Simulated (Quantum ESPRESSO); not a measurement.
## Convergence test for CoSi2 (Fm-3m, 3 atoms in the cell)

```xyz
3
Lattice="-2.5927 0.0000 2.5927 0.0000 2.5927 2.5927 -2.5927 2.5927 0.0000" Properties=species:S:1:pos:R:3 pbc="T T T"
Co     0.0000     0.0000     0.0000
Si    -3.8890     3.8890     3.8890
Si    -1.2963     1.2963     1.2963
```

Method of the run: PBE, PseudoDojo standard norm-conserving (PBE) pseudopotentials (plane waves; Quantum ESPRESSO).

The starting cell comes from a database of computed structures (which also holds hypothetical and non-ambient phases and stackings), without a prior relaxation at this level. Its lattice was rescaled by a random factor within 2.5 % of one. Spin polarisation is off. In the base run, with a pressure of about 22 GPa the cell is away from its equilibrium volume at this level.

Held fixed: occupations = smearing; smearing = cold; degauss = 0.0147 Ry; potentials = {Co: Co.upf, Si: Si.upf}; K_POINTS = automatic 9 9 9 0 0 0; conv_thr = 1e-09 Ry; mixing_beta = 0.4.

ΔF is the free energy per atom less that of the last row (200 Ry).

| ecutwfc | ΔF (meV/atom) | pressure (GPa) | plane waves | iterations |
|---|---|---|---|---|
| 40 Ry | 15197.3 | -603.94 | 1018 | 11 |
| 50 Ry | 4584.8 | -261.98 | 1420 | 11 |
| 60 Ry | 1046.7 | -73.67 | 1868 | 19 |
| 70 Ry | [?] | 0.34 | 2357 | 12 |
| 80 Ry | [?] | 19.20 | 2858 | 11 |
| 90 Ry | 1.70 | 22.16 | 3419 | 12 |
| 100 Ry | 1.02 | 22.35 | 3992 | 11 |
| 115 Ry | 0.79 | 22.35 | 4926 | 12 |
| 130 Ry | 0.56 | 22.34 | 5961 | 11 |
| 150 Ry | 0.42 | 22.35 | 7391 | 12 |
| 175 Ry | 0.14 | 22.34 | 9257 | 12 |
| 200 Ry | 0.00 | 22.35 | 11272 | 11 |

**Question.** Complete the blanks.

**Answer.** 
- 70 Ry, ΔF (meV/atom): 165.6
- 80 Ry, ΔF (meV/atom): 17.1
